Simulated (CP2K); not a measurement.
**Several settings converged on the (001) slab of MoSi2 (cut from a parent of space group no. 139; 6 atoms in the cell)**

```xyz
6
Lattice="3.1940 0.0000 0.0000 0.0000 3.1940 0.0000 0.0000 0.0000 20.4829" Properties=species:S:1:pos:R:3 pbc="T T T"
Si     1.5970     1.5970    13.4829
Si     0.0000     0.0000     7.0000
Mo     0.0000     0.0000    12.1941
Si     0.0000     0.0000     9.5775
Si     1.5970     1.5970    10.9053
Mo     1.5970     1.5970     8.2887
```

Base method: CP2K 2026.2 with PBE, GPW, DZVP-MOLOPT-SR-GTH basis, GTH-PBE potentials (GTH_POTENTIALS).

Base settings: CUTOFF = 500 Ry; REL_CUTOFF = 50 Ry; SMEAR/METHOD = GAUSSIAN; SIGMA = 0.1 eV; KPOINTS/SCHEME = MONKHORST-PACK 5 5 1; XC_FUNCTIONAL = PBE; Si/BASIS_SET = DZVP-MOLOPT-SR-GTH; Si/POTENTIAL = GTH-PBE-q4; Mo/BASIS_SET = DZVP-MOLOPT-SR-GTH; Mo/POTENTIAL = GTH-PBE-q14.

Core times come from one kind of shared machine, to one figure; runs under 30 s give none.

**The vacuum**

The mesh stays at the base's, so the ladder's end is converged at best in this setting alone.

Only quantities that move along the ladder and can be compared are tabulated; forces are left out, as grid noise moves with the cell.

| vacuum between outermost atoms (Å) | free energy less the last step's (meV/atom) | core time / last (rough) |
|---|---|---|
| 3.0 | -73.79 | 0.6 |
| 4.0 | -10.90 | 0.5 |
| 5.0 | -4.04 | 0.5 |
| 6.0 | -1.54 | 0.5 |
| 7.0 | -0.41 | 0.5 |
| 8.0 | -0.07 | 0.5 |
| 10.0 | 0.00 | 0.5 |
| 12.0 | 0.00 | 0.6 |
| 14.0 | 0.00 | 0.6 |
| 17.0 | 0.00 | 0.7 |
| 20.0 | 0.00 | 0.8 |
| 25.0 | 0.00 | 0.8 |
| 30.0 | 0.00 | 1 |

Smallest vacuum between outermost atoms (Å) that holds the free energy within 1 meV/atom of the last step, with all finer ones: 7.0; the step before is off by 1.5 meV/atom.

**The k-point mesh**

Moved along: GAMMA_CENTERED.

Only quantities that move along the ladder and can be compared are tabulated.

| KPOINTS/SCHEME | free energy less the last step's (meV/atom) | largest difference of a force vector from the last step's (eV/Å) |
|---|---|---|
| MONKHORST-PACK 2 2 1 | 125.60 | 1.943 |
| MONKHORST-PACK 3 3 1 | 66.33 | 0.342 |
| MONKHORST-PACK 4 4 1 | 11.87 | 0.139 |
| MONKHORST-PACK 5 5 1 | -1.23 | 0.109 |
| MONKHORST-PACK 6 6 1 | 2.43 | 0.071 |
| MONKHORST-PACK 7 7 1 | 0.42 | 0.074 |
| MONKHORST-PACK 8 8 1 | -1.09 | 0.069 |
| MONKHORST-PACK 9 9 1 | 2.30 | 0.018 |
| MONKHORST-PACK 10 10 1 | 0.23 | 0.026 |
| MONKHORST-PACK 12 12 1 | 0.16 | 0.014 |
| MONKHORST-PACK 14 14 1 | -0.09 | 0.012 |
| MONKHORST-PACK 16 16 1 | -0.13 | 0.016 |
| MONKHORST-PACK 19 19 1 | 0.00 | 0.000 |

Coarsest KPOINTS/SCHEME that holds the free energy within 2 meV/atom of the last step, with all finer ones: MONKHORST-PACK 10 10 1; the step before is off by 2.3 meV/atom.

Coarsest KPOINTS/SCHEME that holds the forces within 0.02 eV/Å: not settled: the last two steps still differ by 0.016 eV/Å, over half the tolerance, so the ladder does not show it.

On the base run: the starting cell has typed, rounded lattice constants, without a prior relaxation at this level. The slab is cut from that crystal, and its faces are unrelaxed. Its lattice was rescaled by up to half a per cent. Spin polarisation is off. Values carry the incompleteness of an atom-centred basis. Without a gap this mesh is coarse (it stands for a supercell whose shortest in-plane vector is 16 Å).
